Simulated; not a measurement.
System: interstitial Li in TiO2 (Pbcn) (charge state +1). These are PBE, PAW (plane waves to 420 eV) values and carry that method's errors.

96-site cell at the relaxed PBE lattice, the Γ point alone, smearing 0.01 eV, spin-restricted, no finite-size correction. No zero-point or tunnelling terms. The charge state is imposed; whether it is stable for some Fermi level was not computed. Sites that were not tried may lie lower.

Barriers: single points on a 2×2×2 k-point mesh shifted by half a step at the bands' geometries.

The step: Li moves alone to another site. Atoms about the jump, Cartesian Å from the middle of the jump, before and after:

```json
[
 {"atom": "Li1", "x0": "0.00", "y0": "-0.63", "z0": "1.23", "x1": "0.00", "y1": "0.63", "z1": "-1.23"},
 {"atom": "O2", "x0": "-1.23", "y0": "-0.68", "z0": "-0.36", "x1": "-1.20", "y1": "-0.70", "z1": "-0.42"},
 {"atom": "O3", "x0": "1.20", "y0": "0.70", "z0": "0.42", "x1": "1.23", "y1": "0.68", "z1": "0.36"},
 {"atom": "O4", "x0": "-1.07", "y0": "2.15", "z0": "-0.41", "x1": "-1.05", "y1": "2.06", "z1": "-0.41"},
 {"atom": "O5", "x0": "-1.20", "y0": "0.70", "z0": "2.05", "x1": "-1.24", "y1": "0.65", "z1": "2.06"},
 {"atom": "Ti6", "x0": "0.00", "y0": "1.96", "z0": "1.23", "x1": "0.01", "y1": "1.81", "z1": "1.26"},
 {"atom": "O7", "x0": "1.05", "y0": "-2.06", "z0": "0.41", "x1": "1.07", "y1": "-2.15", "z1": "0.41"},
 {"atom": "Ti8", "x0": "-0.01", "y0": "-1.81", "z0": "-1.26", "x1": "0.00", "y1": "-1.96", "z1": "-1.23"},
 {"atom": "O9", "x0": "1.24", "y0": "-0.65", "z0": "-2.06", "x1": "1.20", "y1": "-0.70", "z1": "-2.05"},
 {"atom": "Ti10", "x0": "-2.28", "y0": "1.00", "z0": "-1.22", "x1": "-2.46", "y1": "1.01", "z1": "-1.23"},
 {"atom": "Ti11", "x0": "-2.46", "y0": "-1.01", "z0": "1.24", "x1": "-2.26", "y1": "-1.01", "z1": "1.21"},
 {"atom": "Ti12", "x0": "2.46", "y0": "-1.01", "z0": "1.23", "x1": "2.28", "y1": "-1.00", "z1": "1.22"},
 {"atom": "Ti13", "x0": "2.26", "y0": "1.01", "z0": "-1.21", "x1": "2.46", "y1": "1.01", "z1": "-1.24"},
 {"atom": "O14", "x0": "1.04", "y0": "2.14", "z0": "-2.06", "x1": "1.05", "y1": "2.06", "z1": "-2.05"},
 {"atom": "O15", "x0": "-1.24", "y0": "0.67", "z0": "-2.85", "x1": "-1.23", "y1": "0.68", "z1": "-2.82"},
 {"atom": "O16", "x0": "-1.05", "y0": "-2.06", "z0": "2.05", "x1": "-1.04", "y1": "-2.14", "z1": "2.06"},
 {"atom": "O17", "x0": "1.23", "y0": "-0.68", "z0": "2.82", "x1": "1.24", "y1": "-0.67", "z1": "2.85"},
 {"atom": "O18", "x0": "-3.34", "y0": "0.64", "z0": "0.41", "x1": "-3.35", "y1": "0.67", "z1": "0.41"},
 {"atom": "O19", "x0": "1.04", "y0": "3.49", "z0": "0.39", "x1": "1.05", "y1": "3.45", "z1": "0.40"}
]
```

Problem. Predict the transition state.

Solution. 
| atom | x | y | z |
|---|---|---|---|
| Li1 | -0.15 | 0.17 | 0.07 |
| O2 | -1.39 | -0.83 | -0.50 |
| O3 | 1.41 | 0.76 | 0.48 |
| O4 | -0.99 | 1.96 | -0.37 |
| O5 | -1.17 | 0.68 | 2.01 |
| Ti6 | 0.02 | 2.11 | 1.42 |
| O7 | 0.99 | -2.04 | 0.38 |
| Ti8 | -0.06 | -1.98 | -1.36 |
| O9 | 1.18 | -0.68 | -2.03 |
| Ti10 | -2.33 | 0.98 | -1.24 |
| Ti11 | -2.38 | -1.04 | 1.22 |
| Ti12 | 2.27 | -0.97 | 1.20 |
| Ti13 | 2.34 | 1.02 | -1.18 |
| O14 | 1.05 | 2.11 | -2.04 |
| O15 | -1.25 | 0.64 | -2.86 |
| O16 | -1.06 | -2.12 | 2.05 |
| O17 | 1.25 | -0.65 | 2.86 |
| O18 | -3.34 | 0.64 | 0.40 |
| O19 | 1.05 | 3.49 | 0.42 |
It lies 1.10 eV above the start and 1.10 eV above the end. The program found a first-order saddle point.
